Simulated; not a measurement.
Base system: GaSe in the beta-GaS type structure (space group P6_3/mmc, No. 194; a = 3.753 Å, c = 16.118 Å; layered, stacked along the Cartesian z axis). Axes: x lies along a and z along c of the hexagonal cell.

Calculations: r2SCAN+rVV10 (PAW; 500 eV plane waves; spin-orbit coupling left out), earlier PAW set.

Base values:

- Shortest interatomic distance: 2.432 Å
- Band gap: 1.47 eV
- Electron mass: 0.15 mₑ along c, 0.14 mₑ across (at Γ)

Perturbation: the cell is stretched by 3.09 % along y with no lateral relaxation; the atoms relax in the strained cell.

**Question.** What does the calculation give for the shortest interatomic distance after the change?

**Answer.** The shortest interatomic distance rises by 0.005 Å (2.432 Å → 2.437 Å).

**Question.** Estimate the effect on the band gap.

**Answer.** The band gap shrinks by 0.336 eV (1.47 eV → 1.14 eV).

**Question.** How does this affect the electron mass?

**Answer.** The electron mass changes from 0.15 mₑ along c, 0.14 mₑ across (at Γ) to 0.13 mₑ along y, 0.14 mₑ across (at Γ).

Effective masses come from finite differences of ±0.01 Å⁻¹. No phonon test of stability was made.
